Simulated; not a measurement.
Base system: Sn (space group I4_1/amd, No. 141; a = 5.9495 Å, c = 3.2137 Å; relaxed with 0.1 eV smearing). Axes: x, y, z lie along a, b, c of the conventional cell.

Calculations: PBE (PAW; 420 eV plane waves; without spin-orbit coupling).

For the base:

- Volume per atom = 28.44 Å³

Now apply this change: compressive biaxial strain of 0.45 % in the plane normal to [001], as in epitaxy on a mismatched substrate; the out-of-plane cell vector and the atoms relax.

Task: Estimate the effect on the volume per atom and energy relative to the base.

Result: The volume per atom falls by 0.204 Å³ (28.44 Å³ → 28.23 Å³); the energy goes up by 0.3 meV/atom.

A biaxial case was relaxed in a doubled cell and then solved in the primitive one. Whether these cells are dynamically stable was not tested.
